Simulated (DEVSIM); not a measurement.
System: Cr/ZrO2/p-In0.53Ga0.47As capacitor, at 500 K.

Layer 1 from the left is ZrO2, thickness (nm) 2.10. Layer 2 from the left is In0.53Ga0.47As, thickness (nm) 880, Na (cm⁻³) 4.1e17.

Metal gate on the left, work function 4.5 eV. Fixed charge at the semiconductor interface 4.7e10 cm⁻² (in units of +e); no interface traps.

Constants are typed, rounded textbook-type inputs, not results; the design itself was drawn at random and stands for no fabricated device. Values at 300 K; Nc and Nv go as T^1.5, mobilities as T to minus their exponent, the gap by Varshni's rule with the affinity fixed.

ZrO2: gap (eV) 5.7, affinity (eV) 2.6, permittivity 25. In0.53Ga0.47As: gap (eV) 0.74, affinity (eV) 4.51, permittivity 13.9, Nc (cm⁻³) 2.1e17, Nv (cm⁻³) 7.7e18, Varshni α (eV/K) 0.00035, Varshni β (K) 190.

Simulated with DEVSIM: 1D Poisson equation in equilibrium, Boltzmann statistics, complete ionisation; no quantum confinement or tunnelling. Metal contacts follow the ideal Schottky-Mott rule: no Fermi-level pinning, no interface dipoles.

Q: What does the simulation give for the minimum of the low-frequency capacitance?

A: minimum of the low-frequency capacitance 0.348 μF/cm².
